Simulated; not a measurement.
Do the adsorption energies of O and N scale? For each surface (with the area an adsorbate) the lowest of the starts that converged, where the adsorbate stayed whole; O against ½ O2(g), N against ½ N2(g). The surfaces are a random draw of metallic hosts. Thin slabs; no dispersion, zero-point or thermal terms. A negative adsorption energy means that the adsorbate is more stable on the surface than in its reference.

The numbers are results of PBE (plane waves to 420 eV, PAW), not measurements.

```tsv
surface	E_ads(O) (eV)	E_ads(N) (eV)
fcc Ni, ferromagnetic (111), 21 Å²	-2.32	-0.10
bcc Ta (110), 31 Å²	-4.86	?
rock-salt TiC (100), 38 Å²	-2.13	-0.01
fcc Al (111), 28 Å²	-4.27	-1.25
hcp Ti (0001), 30 Å²	-5.87	-2.83
bcc Mo (110), 28 Å²	-4.18	-1.79
fcc Pt (111), 27 Å²	-1.11	0.41
```

Problem. Fit a straight line y = a·x + b by least squares to the 6 complete rows (x: E_ads(O) (eV); y: E_ads(N) (eV)).

Solution. the means are x̄ = -3.3133 and ȳ = -0.9283; Σ(x − x̄)² = 15.445 and Σ(x − x̄)(y − ȳ) = 10.775, so a = 0.698 and b = ȳ − a·x̄ = 1.383. The largest residual is 0.346.

Problem. What does the line predict for the withheld row, bcc Ta (110), 31 Å², and what did the calculation give?

Solution. the line gives -2.01; the calculation gave -2.52, a miss of -0.51, larger than any residual of the fitted rows.
